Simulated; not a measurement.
A set of cells, compared by their work function (top / bottom face where they differ).

Cell A: a slab of Os (hcp, P6₃/mmc) cut along (0001), 12 atoms, hexagonal cell of 2.75 Å (6.6 Å²), symmetry P-3m1 within 0.02 Å, 23.8 Å thick under 16 Å of vacuum, in-plane vectors held at the crystal's; planes from bottom to top: Os × 12; all atoms within 0.5 Å of the crystal's sites, in a cell too small to show a reconstruction; spin state with PBE: run without spin, k-point mesh 19×19×1.
```yaml
crystal:
  lattice:
    - [2.75459, 0.00000, 0.00000]
    - [1.37730, 2.38555, 0.00000]
    - [0.00000, 0.00000, 39.96316]
  atoms:
    - { symbol: Os, position: [0.66667, 0.66667, 0.20261] }
    - { symbol: Os, position: [0.00000, 0.00000, 0.25498] }
    - { symbol: Os, position: [0.66667, 0.66667, 0.30937] }
    - { symbol: Os, position: [0.00000, 0.00000, 0.36426] }
    - { symbol: Os, position: [0.66667, 0.66667, 0.41844] }
    - { symbol: Os, position: [0.00000, 0.00000, 0.47269] }
    - { symbol: Os, position: [0.66667, 0.66667, 0.52731] }
    - { symbol: Os, position: [0.00000, 0.00000, 0.58156] }
    - { symbol: Os, position: [0.66667, 0.66667, 0.63574] }
    - { symbol: Os, position: [0.00000, 0.00000, 0.69063] }
    - { symbol: Os, position: [0.66667, 0.66667, 0.74502] }
    - { symbol: Os, position: [0.00000, 0.00000, 0.79739] }
```

Cell B: a slab of Os (hcp, P6₃/mmc) cut along (1 0 -1 0), 18 atoms, rectangular cell of 2.75 × 4.35 Å (12.0 Å²), symmetry Pmmn within 0.02 Å, 19.6 Å thick under 16 Å of vacuum, in-plane vectors held at the crystal's; planes from bottom to top: Os × 18; all atoms within 0.5 Å of the crystal's sites, in a cell too small to show a reconstruction; spin state with PBE: run without spin, k-point mesh 17×11×1.
```
CELL_PARAMETERS angstrom
      2.75459     0.00000     0.00000
      0.00000     4.34706     0.00000
      0.00000     0.00000    35.85704
ATOMIC_POSITIONS crystal
  Os 0.00000 0.75000 0.22619
  Os 0.50000 0.25000 0.24468
  Os 0.50000 0.75000 0.28916
  Os 0.00000 0.25000 0.31100
  Os 0.00000 0.75000 0.35599
  Os 0.50000 0.25000 0.37811
  Os 0.50000 0.75000 0.42241
  Os 0.00000 0.25000 0.44446
  Os 0.00000 0.75000 0.48885
  Os 0.50000 0.25000 0.51115
  Os 0.50000 0.75000 0.55554
  Os 0.00000 0.25000 0.57759
  Os 0.00000 0.75000 0.62189
  Os 0.50000 0.25000 0.64401
  Os 0.50000 0.75000 0.68900
  Os 0.00000 0.25000 0.71084
  Os 0.00000 0.75000 0.75532
  Os 0.50000 0.25000 0.77381
```

Computed with an electronic-structure code (plane waves, PAW), its PAW set soft_1, cutoff 420 eV, 500 eV for r2SCAN. The structures are at rest with PBE, within the held lattices; other levels are single points on them. Neutral cells; Fermi-Dirac smearing of at most 0.10 eV in the solids, energies taken to zero width. The lattices are those relaxed with PBE, so at other levels the solids can be strained, which adds to the spread. No structure search was made; lower ones may exist. The runs are scalar-relativistic, without spin-orbit coupling. Values are for these cell sizes. A dispersion term ran beside these levels; it doesn't touch the electrons. Vacuum level less Fermi level; the slabs are metallic.

Task: What does r2SCAN give for the work function (top / bottom face where they differ) of each cell (eV)?

Result: 
```tsv
system	r2SCAN
A	5.34
B	5.10
```

With r2SCAN the top face's value of A exceeds that of B by 0.24 eV.

Task: How do the other levels compare?

Result: 
```tsv
system	PBE
A	5.29
B	5.07
```

With PBE the top face's value of A exceeds that of B by 0.22 eV.

The program is a quantum-chemistry and plane-wave code.
